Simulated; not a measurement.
System: cubic perovskite PbTiO₃ (cubic high-temperature phase). Method: r²SCAN+SOC (plane waves, PAW).

Settings: plane-wave cutoff 560 eV, 8×8×8 k mesh, Fermi–Dirac smearing 0.01 eV, PAW data made under PBE.

Response to compression and expansion:

| V (Å³/atom) | P (GPa) | direct gap at Γ (eV) | smallest gap on the k mesh (eV) |
|---|---|---|---|
| 11.450 | 13.66 | 3.135 | 1.788 |
| 11.694 | 8.60 | 3.090 | 1.825 |
| 11.938 | 4.07 | 3.044 | 1.856 |
| 12.181 | 0.00 | 2.996 | 1.883 |
| 12.425 | -3.65 | 2.948 | 1.905 |
| 12.668 | -6.92 | 2.899 | 1.924 |
| 12.912 | -9.86 | 2.850 | 1.938 |

The fundamental gap (1.88 eV at the equilibrium volume, with added k points) lies elsewhere than Γ–Γ.

Note: the relaxation could not lower the start's symmetry, so the cell can be a saddle point above a distorted one.

The program is an electronic-structure code.
